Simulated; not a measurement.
Take BiOF (space group P4/nmm, No. 129; a = 3.7367 Å, c = 6.1627 Å) as the base.

Levels (PAW): PBEsol (420 eV, without spin-orbit coupling); HSE06 (420 eV, scalar-relativistic without spin-orbit coupling).

Its gap is 3.17 eV with PBEsol and 4.53 eV with HSE06.

Perturbation: a hydrostatic pressure of 5 GPa.

With PBEsol the gap becomes 3.31 eV.

Task: If the HSE06 correction stayed the same, what would the HSE06 gap be, and what does the HSE06 run give?

Result: A rigid correction of +1.36 eV gives 4.67 eV. The HSE06 run gives 4.67 eV, so the two effects roughly add.

Single points use the geometry relaxed with PBEsol. The hybrid gap comes from the SCF mesh plus the semilocal run's edge points and a few special points and is an upper bound. With Bi present, leaving out spin-orbit coupling can change the band edges. Load acts through the strain it causes; cell and atoms are relaxed under it. Stability against distortions was not tested. Competing high-pressure phases were not computed.
